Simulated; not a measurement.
**KF: response to strain**

Start from KF in the rock salt structure (space group Fm-3m, No. 225; a = 5.421 Å). Axes: x, y, z lie along the cube axes.

Strains are applied to the cell and any free atomic positions relax; under biaxial strain the out-of-plane vector relaxes too.

Method: PBE (plane waves to 420 eV, PAW, scalar-relativistic without spin-orbit coupling).

```json
[
 {"biaxial strain, plane normal [001], relaxed out of plane (%)": "0", "band gap (eV)": "5.96"},
 {"biaxial strain, plane normal [001], relaxed out of plane (%)": "0.5", "band gap (eV)": "5.92"},
 {"biaxial strain, plane normal [001], relaxed out of plane (%)": "1", "band gap (eV)": "5.87"},
 {"biaxial strain, plane normal [001], relaxed out of plane (%)": "1.5", "band gap (eV)": "?"},
 {"biaxial strain, plane normal [001], relaxed out of plane (%)": "2", "band gap (eV)": "5.79"},
 {"biaxial strain, plane normal [001], relaxed out of plane (%)": "2.5", "band gap (eV)": "5.74"},
 {"biaxial strain, plane normal [001], relaxed out of plane (%)": "3", "band gap (eV)": "5.70"}
]
```

Question: Fit E_g = E₀ + Dε (ε in %) to the rows shown and predict the withheld row.

Answer: Least squares on the printed values gives E₀ = 5.96 eV, D = -87.1 meV per % of strain (largest residual 0.00 eV); this predicts 5.83 eV, and the run gives 5.83 eV, in agreement.

Stability against distortions was not tested.

The program is a quantum-chemistry and plane-wave code.
